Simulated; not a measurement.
We consider SnSe (Cmcm, No. 63, 4 atoms in the cell; start mp-2168; a measured phase of this formula has another space group), described by PBEsol (plane waves, PAW).

Run with plane-wave cutoff 520 eV, 8×8×8 k mesh, Fermi–Dirac smearing 0.01 eV, scalar-relativistic PAW data made under PBE.

Cell (relaxed at this level):

```cif
data_Se4Sn4
_chemical_formula_sum 'Sn4 Se4'
_space_group_name_H-M_alt 'Cmcm'
_space_group_IT_number 63
_space_group_name_Hall '-C 2c 2'
_cell_length_a 4.21435
_cell_length_b 11.52692
_cell_length_c 4.20088
_cell_angle_alpha 90.000
_cell_angle_beta 90.000
_cell_angle_gamma 90.000
loop_
_space_group_symop_operation_xyz
  'x, y, z'
  '-x, -y, -z'
  '-x, -y, z+1/2'
  'x, y, -z+1/2'
  'x, -y, -z'
  '-x, y, z'
  '-x, y, -z+1/2'
  'x, -y, z+1/2'
  'x+1/2, y+1/2, z'
  '-x+1/2, -y+1/2, -z'
  '-x+1/2, -y+1/2, z+1/2'
  'x+1/2, y+1/2, -z+1/2'
  'x+1/2, -y+1/2, -z'
  '-x+1/2, y+1/2, z'
  '-x+1/2, y+1/2, -z+1/2'
  'x+1/2, -y+1/2, z+1/2'
loop_
_atom_site_label
_atom_site_type_symbol
_atom_site_symmetry_multiplicity
_atom_site_Wyckoff_symbol
_atom_site_fract_x
_atom_site_fract_y
_atom_site_fract_z
_atom_site_occupancy
Sn1 Sn 4 c 0.00000 0.12278 0.25000 1
Se1 Se 4 c 0.00000 0.35874 0.25000 1
```
(The calculation used a cell of 4 atoms; values per cell refer to that cell.)

Question: Predict the band gap, smallest direct gap on the k points sampled and direct gap at Γ.

Answer: 
band gap: 0.18 eV
smallest direct gap on the k points sampled: 0.59 eV
direct gap at Γ: 4.02 eV

Spin–orbit coupling is not included.

Static lattice: no zero-point or thermal effects.

The result took roughly 22 core-seconds.

A start named mp-… is a Materials Project structure, which need not be a measured phase.

The program is a code for electronic structure.
